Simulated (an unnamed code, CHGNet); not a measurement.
How the formation enthalpy of TlI (Cmcm, No. 63) moves with the method

No measured value is used here.

```tsv
level (code)	value (eV/atom)
CHGNet-r²SCAN (CHGNet)	(withheld)
LDA (unnamed code)	-0.555
PBE (unnamed code)	-0.660
PBEsol (unnamed code)	-0.586
PBE-D3(BJ) (unnamed code)	(withheld)
PBE-D4 (unnamed code)	-0.644
```

Question: Some entries are withheld; supply them.

Answer: 
- CHGNet-r²SCAN (CHGNet), value (eV/atom): -0.798
- PBE-D3(BJ) (unnamed code), value (eV/atom): -0.635

Density-functional levels without +SOC have no spin–orbit coupling, which shifts binding energies of heavy elements. LDA, PBE, PBEsol: the cell comes from a level without a dispersion term, which matters for the spacing of layers, chains or molecules. Each level is taken at its own relaxed cell. The PBE-D3(BJ) and PBE-D4 runs warned that a distance in the relaxed geometry lies near a switch of the dispersion term, which can move the cell. The unnamed code's density-functional and Hartree–Fock values are scalar-relativistic unless marked +SOC, with PAW data made under PBE.

Machine-learned potentials (CHGNet-r²SCAN) are trained on DFT data, which may include these solids.
